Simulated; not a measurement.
**ZnCu2GeS4: Zn on a Ge site (antisite), symmetric start**

The parent structure is an 8-atom supercell of ZnCu2GeS4 (space group I-4, No. 82; a = 5.360 Å, c = 10.650 Å) at its relaxed geometry.

It is then changed as follows: a neutral Zn on a Ge site (antisite), symmetric start, atoms relaxed at fixed cell.

Calculations: plane-wave PAW DFT at the PBE level (unnamed code 420 eV), no spin-orbit coupling. k-mesh 6×6×6 (Γ-centred); smearing 0.01 eV (Fermi–Dirac).

The pressure goes from zero to -0.7 GPa and the energy gained by relaxation amounts to 0.08 eV. The mean distance from the defect site to its nearest host atoms rises by 0.06 Å, from 2.29 Å to 2.35 Å.

Final structure:

```xyz
8
Lattice="-2.6799 2.6799 5.3251 2.6799 -2.6799 5.3251 5.3598 0.0000 0.0000" Properties=species:S:1:pos:R:3 pbc="T T T"
Cu     0.0000     0.0000     0.0000
Cu     2.6799     0.0000     7.9877
Zn     2.6799     0.0000     2.6626
Zn     0.0000     0.0000     5.3251
S      1.3397     1.3996     3.9940
S      4.0200    -1.3996     3.9940
S      1.3996    -1.3397     6.6563
S      3.9601     1.3397     6.6563
```

Other magnetic orders, which the real material may have, were not ruled out. The cell is small, so the values are those of an ordered compound at a high defect concentration; dilute-limit values will differ. The mesh was chosen for an insulator and is coarse for the gapless case. The defect started on the symmetric site and kept its symmetry, so it may sit on a saddle. Spin-polarised in the final run: Zn on a Ge site (antisite); the other runs are not. The defect cell is spin-polarised and ends with 0.4 μB, a fractional moment that hangs on the mesh and smearing.
